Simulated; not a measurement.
End structure of a slab of composition AlN (6 atoms a cell, 4.3 Å from the lowest to the highest atom), a constructed model, named by its composition alone, at the in-plane lattice given:

```
CELL_PARAMETERS angstrom
      3.24240     0.00000     0.00000
     -1.62120     2.80800     0.00000
      0.00000     0.00000    21.50000
ATOMIC_POSITIONS crystal
  Al 0.33333 0.66667 0.37623
  N  0.66667 0.33333 0.37188
  N  0.33333 0.66667 0.47302
  Al 0.66667 0.33333 0.47303
  Al 0.33333 0.66667 0.56983
  N  0.66667 0.33333 0.57415
```

Set-up: 6 atoms; mesh 9x9x1; 0.025 eV smearing; dipole correction on; single point; on the structure that PBE left; no spin, no spin-orbit, no U.

Predict the gap of the slab on its k-mesh from r2SCAN, at the PBE geometry.

4.00 eV

Predict the highest filled level below the top vacuum level from r2SCAN, at the PBE geometry.

5.68 eV
